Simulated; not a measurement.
# Step by step: formation energy of GaMo2N (P6₃/mmc) from the elements

Subject: the formation energy of GaMo2N (P6₃/mmc) from the elements. Reaction: Ga (Cmce) + 2 Mo (bcc) + 1/2 N2 (gas) → GaMo2N (P6₃/mmc). A negative value means that the right-hand side lies lower. The value is per atom of the solid.

GaMo2N (P6₃/mmc), 8 atoms in the cell; this is a structure built by hand that this text hasn't matched to a measured one; spin state with PBE: run without spin. Conventional cell: a = 2.8732 Å, b = 2.8732 Å, c = 14.4280 Å, α = 90.00°, β = 90.00°, γ = 120.00°.

The program with PAW potentials; structures come from PBE relaxations, nuclei static, no net charge. The program runs with its default PAW set. Other levels take these structures, unless marked own geometry. A dispersion term (D3(BJ), or D4 for r2SCAN) was computed beside these levels and is taken off wherever the name lacks it. The d electrons get no Hubbard U.

Total energies of the cells in eV, at zero smearing width. They compare only within one column; the weights balance every element.

```csv
cell,atoms,weight,PBE,r2SCAN (own geometry)
GaMo2N (P6₃/mmc),8,+2,-28159.32619,-28222.18914
Ga (Cmce),4,−1,-15132.08234,-15161.07351
Mo (bcc),1,−8,-4956.02195,-4967.59778
N2 (gas),2,−2,-768.02626,-769.62400
```

PBE: 2 × (-28159.32619) − (-15132.08234) − 8 × (-4956.02195) − 2 × (-768.02626) = -2.342 eV; dividing by 16 atoms gives -0.15 eV/atom.

r2SCAN (own geometry): 2 × (-28222.18914) − (-15161.07351) − 8 × (-4967.59778) − 2 × (-769.62400) = -3.275 eV; dividing by 16 atoms gives -0.20 eV/atom.

What follows from the PBE value: A formula unit of GaMo2N has 4 atoms, so it forms with -0.1464 × 4 = -0.586 eV, or -56.5 kJ/mol at 96.485 kJ/mol per eV.
